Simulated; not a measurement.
The parent structure is Si in the diamond structure (space group Fd-3m, No. 227; a = 5.470 Å). Axes: x, y, z lie along the cube axes.

Structures relaxed with PBE (plane waves to 420 eV, PAW, no spin-orbit coupling).

Base:

Simulated powder pattern, Mo Kα, λ = 0.71073 Å (kinematic, ideal powder, no thermal factors, no anomalous dispersion; the 14 strongest lines at most, above 2 %, up to 2θ = 40°):

```csv
2θ (°),I/Imax (%),hkl
12.92,100,(111)
21.18,75,(220)
24.88,47,(311)
30.12,13,(400)
32.90,20,(331)
37.11,27,(422)
39.46,14,(511)
```

The change: compressive biaxial strain of 1.00 % in the plane normal to [001], as in epitaxy on a mismatched substrate; the out-of-plane cell vector and the atoms relax.

After the change:

Simulated powder pattern, Mo Kα, λ = 0.71073 Å (kinematic, ideal powder, no thermal factors, no anomalous dispersion; the 14 strongest lines at most, above 2 %, up to 2θ = 40°):

```csv
2θ (°),I/Imax (%),hkl
12.98,100,(111)
21.21,50,(202)
21.39,24,(220)
24.78,16,(113)
25.10,31,(311)
29.90,4.6,(004)
30.43,8.6,(400)
32.96,13,(313)
33.21,6.6,(331)
37.06,9.1,(224)
37.39,18,(422)
39.21,3.7,(115)
39.63,3.6,(333)
39.84,7.1,(511)
```

The indices refer to the base's conventional cell; one index is shown for lines that coincide. The space group is now I4_1/amd (No. 141).

No phonon test of stability was made.

The program is a quantum-chemistry and plane-wave code.
